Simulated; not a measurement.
```xyz
5
Lattice="2.7551 1.5906 2.2505 -2.7551 1.5906 2.2505 0.0000 -3.1813 2.2505" Properties=species:S:1:pos:R:3 pbc="T T T"
K      0.0000     0.0000     6.6328
Nb     0.0000     0.0000     3.2973
O      1.3882     0.8015     4.3270
O     -1.3882     0.8015     4.3270
O      0.0000    -1.6030     4.3270
```

The cell is a database entry relaxed within its symmetry; it need not be the phase found at ambient conditions. The polar cell is relaxed at 10 GPa. The structure is held there; whether it is the stable one at that pressure was not tested. K is the large-site (A) cation and Nb the one bonded closest to the anions (B).

Give the diagonal Born effective charges atom by atom and the electronic dielectric tensor from linear response, LDA functional, plane-wave PAW.


```
atom   Z*xx   Z*yy   Z*zz
----  -----  -----  -----
K1     1.15   1.15   1.15
Nb2    9.07   9.07   8.71
O3    -4.28  -2.54  -3.29
O4    -4.28  -2.54  -3.29
O5    -1.67  -5.15  -3.29
```

ε∞ diagonal: 6.0, 6.0, 5.9. The program warned that the k mesh resolves the field response only roughly, so the permittivities are not converged. Away from Γ the polar cell without biaxial strain shows no imaginary mode on a 2×2×2 mesh.
